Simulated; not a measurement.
For CsCl-type RhAl (model structure), PBE-D4 (plane waves, PAW) gives:

lattice constant a: 2.967 Å
enthalpy of formation: -1.108 eV/atom

Task: What does r²SCAN+rVV10 (plane waves, PAW) give for the same quantities?

Result: 
- lattice constant a: 2.971 Å (rises by 0.1 %)
- formation enthalpy: -1.154 eV/atom (moves by -0.046 eV/atom)

Changes are worked out from the printed values.

Unless a cell is named, each level is at its own relaxed cell (PBE-D4 13.06, r²SCAN+rVV10 13.12 Å³/atom).

The crystal itself was run without spin with PBE-D4, r²SCAN+rVV10; a magnetic state was not tried in these runs.

The program's density-functional and Hartree–Fock values are scalar-relativistic unless marked +SOC, with PAW data made under PBE.

A model structure was made by putting elements into a prototype or built by hand; it is no filed structure, need not be a known phase, and can be a saddle point held by its symmetry.
